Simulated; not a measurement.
## NaF: response to strain

The reference is NaF in the rock salt structure (space group Fm-3m, No. 225; a = 4.7012 Å). Axes: x, y, z lie along the cube axes.

Strains are applied to the cell and any free atomic positions relax; under biaxial strain the out-of-plane vector relaxes too.

Calculations: DFT with PBE, PAW potentials and a 420 eV plane-wave cutoff, no SOC.

Notes on the quantities. pressure: mean of the normal stresses, compression positive.

| variant | pressure | band gap | out-of-plane strain |
|---|---|---|---|
| base | 0.0 kbar | 6.09 eV | – |
| biaxial strain −3.00 %, plane normal [001], relaxed out of plane | 25.1 kbar | 6.32 eV | (withheld) |
| biaxial strain −1.50 %, plane normal [001], relaxed out of plane | 11.2 kbar | 6.20 eV | +0.77 % |
| biaxial strain −0.50 %, plane normal [001], relaxed out of plane | 3.5 kbar | (withheld) | +0.25 % |
| biaxial strain +0.50 %, plane normal [001], relaxed out of plane | -3.2 kbar | 6.05 eV | -0.25 % |
| biaxial strain +1.00 %, plane normal [001], relaxed out of plane | -6.3 kbar | 6.01 eV | (withheld) |
| biaxial strain +1.50 %, plane normal [001], relaxed out of plane | -9.1 kbar | 5.97 eV | -0.71 % |
| biaxial strain +2.00 %, plane normal [001], relaxed out of plane | -11.7 kbar | 5.93 eV | -0.94 % |
| biaxial strain +2.50 %, plane normal [001], relaxed out of plane | -14.2 kbar | 5.89 eV | -1.16 % |
| biaxial strain +3.00 %, plane normal [001], relaxed out of plane | -16.5 kbar | 5.86 eV | -1.37 % |

Task: Complete the table.

Result: 
- biaxial strain −3.00 %, plane normal [001], relaxed out of plane, out-of-plane strain: +1.58 %
- biaxial strain −0.50 %, plane normal [001], relaxed out of plane, band gap: 6.13 eV
- biaxial strain +1.00 %, plane normal [001], relaxed out of plane, out-of-plane strain: -0.48 %

No phonon test of stability was made.
